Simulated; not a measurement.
Take ZnS in the wurtzite structure (space group P6_3mc, No. 186; a = 3.8451 Å, c = 6.3057 Å) as the base. Axes: x lies along a and z along c of the hexagonal cell.

Method: PBE, PAW, 420 eV (spin-orbit coupling left out).

Strains are applied to the cell and any free atomic positions relax; under biaxial strain the out-of-plane vector relaxes too.

One change was made to it. Results:

The band gap goes up by 0.06 eV, from 2.08 eV to 2.14 eV; the pressure (mean of the normal stresses, compression positive) goes from zero to 0.59 GPa.

### Question
What was done to the base?
A) tensor shear ε_yz = +1.84 %
B) uniaxial strain ε_zz = −0.82 %
C) biaxial strain −2.77 %, plane normal [001], relaxed out of plane

### Answer
B, uniaxial strain ε_zz = −0.82 %. For comparison, the band gap in the other runs: biaxial strain −2.77 %, plane normal [001], relaxed out of plane gives 2.08 eV; tensor shear ε_yz = +1.84 % gives 2.03 eV.

Stability against distortions was not tested.
